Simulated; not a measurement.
# By hand: formation energy of the neutral 2 B_Si in Si (diamond, Fd-3m)

Subject: the formation energy of the neutral 2 B_Si in Si (diamond, Fd-3m). Reaction: 2 B (R-3m) + 46 Si (diamond) → cell A.

A: a supercell of 48 sites of Si (diamond, Fd-3m) with two times B on a Si site (4 Si at 2.15 Å); the cell measures 5.42 × 5.42 × 32.53 Å, so with their periodic images the two B fill a whole (001) layer of the crystal, with neighbouring B 3.8 Å apart; atoms over 4.5 Å from these centres sit 0.12 Å off their sites on average, so the host itself has distorted; spin state with PBE: run without spin.

The program with PAW potentials; structures come from PBE+D3(BJ) relaxations, nuclei static, no net charge. The program runs with its PAW set soft_1. Other levels take these structures. The lattices are those relaxed with PBE+D3(BJ), so at other levels the solids can be strained, which adds to the spread. Larger cells are relaxed from a start prepared with the learned potential CHGNet, on a coarser mesh till forces fall under 0.03 eV/Å, which some starts already meet. A dispersion term (D3(BJ), or D4 for r2SCAN) was computed beside these levels and is taken off wherever the name lacks it. Space groups of crystals are read within 0.01 Å. The value is that of a full B layer, per two B, and not of an isolated pair of dopants. Mesh and cell size may move defect energies by 0.1 eV or more. The host distorts throughout a defect's cell, so the value holds the energy of that distortion too.

Total energies of the cells in eV, at zero smearing width. They compare only within one column; the weights balance every element.

| cell | atoms | weight | r2SCAN | PBEsol |
|---|---|---|---|---|
| A: Si:2 B_Si | 48 | +1 | -29707.39750 | -28891.47240 |
| B (R-3m) | 12 | −1/6 | -1878.62352 | -1832.02866 |
| Si (diamond) | 48 | −23/24 | -30675.09674 | -29831.65784 |

r2SCAN: (-29707.39750) − 1/6 × (-1878.62352) − 23/24 × (-30675.09674) = 2.674 eV.

PBEsol: (-28891.47240) − 1/6 × (-1832.02866) − 23/24 × (-29831.65784) = 2.538 eV.
